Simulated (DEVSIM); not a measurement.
System: W/Ta2O5/n-Ge capacitor, at 300 K.

| layer (left to right) | material | thickness (nm) | Nd (cm⁻³) |
|---|---|---|---|
| 1 | Ta2O5 | 13.0 | - |
| 2 | Ge | 1500 | 1.6e17 |

Metal gate on the left, work function 4.6 eV. Fixed charge at the semiconductor interface 0 cm⁻² (in units of +e); no interface traps.

Constants are typed, rounded textbook-type inputs, not results; the design itself was drawn at random and stands for no fabricated device. Values at 300 K.

| parameter | Ta2O5 | Ge |
|---|---|---|
| gap (eV) | 4.4 | 0.664 |
| affinity (eV) | 3.3 | 4 |
| permittivity | 24 | 16 |
| Nc (cm⁻³) | - | 1.04e19 |
| Nv (cm⁻³) | - | 6e18 |

Simulated with DEVSIM: 1D Poisson equation in equilibrium, Boltzmann statistics, complete ionisation; no quantum confinement or tunnelling. Metal contacts follow the ideal Schottky-Mott rule: no Fermi-level pinning, no interface dipoles.

The Ta2O5 thickness was swept, all else fixed.

| Ta2O5 thickness (μm) | capacitance of the dielectric stack (μF/cm²) | threshold voltage (band bending 2φF) (V) | minimum of the low-frequency capacitance (μF/cm²) |
|---|---|---|---|
| 0.0052 | 4.09 | -0.02 | 0.226 |
| 0.0072 | 2.95 | -0.03 | 0.218 |
| 0.0091 | 2.34 | -0.05 | 0.214 |
| 0.011 | 1.93 | -0.07 | 0.211 |
| 0.013 | 1.63 | -0.08 | 0.207 |
| 0.016 | 1.33 | -0.11 | 0.200 |

From the first row to the last the capacitance of the dielectric stack goes from 4.09 to 1.33. From the first row to the last the threshold voltage (band bending 2φF) goes from -0.02 to -0.11.
